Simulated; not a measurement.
Consider a (110) superlattice of 7 layers of BeTe and 7 of HgS (both in the zinc blende type), in-plane lattice that of BeTe; the cell holds Be7Te7Hg7S7 (HgS held in this type, which need not be the stable form). Offsets are the bulk edge of HgS, strained to this lattice, less that of bulk BeTe; they and the alignment type leave out confinement in the thin layers.

Values marked by level come from PBE (plane waves to 420 eV, PAW); HSE06 (plane waves to 420 eV, PAW); HSE06 with spin-orbit coupling (plane waves to 420 eV, PAW). Geometries and values that name no level are of the first. Values not marked SOC have no spin–orbit coupling. Its k-point mesh 8×6×1, Fermi–Dirac width 0.01 eV. HSE06 ran on meshes of its own (4×3×1, 5×4×5, 4×3×4); its edges and gaps are taken over the mesh and over extra points off it, mostly where PBE has its edges.

Predict its period, gap and band alignment.


- period: 29.46 Å
- in-plane lattice vector: 4.005 Å
- strain of bulk HgS held on this lattice, in plane and along the normal: -5.47 %, then +5.42 %
- PBE gap of the superlattice over the mesh and listed points off it: 0.22 eV
- HSE06 gap of the superlattice over the mesh and listed points off it: 0.80 eV
- HSE06+SOC gap of the superlattice over the mesh and listed points off it: 0.59 eV
- valence offset with the HSE06 line-up: -0.30 eV
- conduction offset with the HSE06 line-up: -2.71 eV
- valence offset (HSE06+SOC): -0.54 eV
- conduction offset (HSE06+SOC): -2.65 eV
- alignment (HSE06+SOC): type III (broken gap) by the bulk edges; confinement in the thin layers still leaves the superlattice a gap
